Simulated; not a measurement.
The reference is CoSi (space group P2_13, No. 198; a = 4.386 Å; non-magnetic).

Level of theory: Kohn–Sham DFT with the PBEsol functional, run with PAW and 420 eV plane waves, scalar-relativistic without spin-orbit coupling.

For the base:

The lattice parameter a comes out as 4.386 Å.

Modification: C takes the place of Si on all its sites; the structure is relaxed again. It keeps its space group but leaves the CoSi arrangement: each C ends with four close Co neighbours, where each Si had seven.

Tabulated Pauling electronegativity and covalent radius: Si 1.90, 1.11 Å; C 2.55, 0.76 Å.

Problem. Predict the new lattice parameter a.

Solution. The lattice parameter a falls by 0.3484 Å to 4.037 Å.

Stability against distortions was not tested. As relaxed here, CoC is a hypothetical phase, not in the database extracts checked. Seeded moments were not kept for Si → C and the base. All final runs are without spin polarisation.
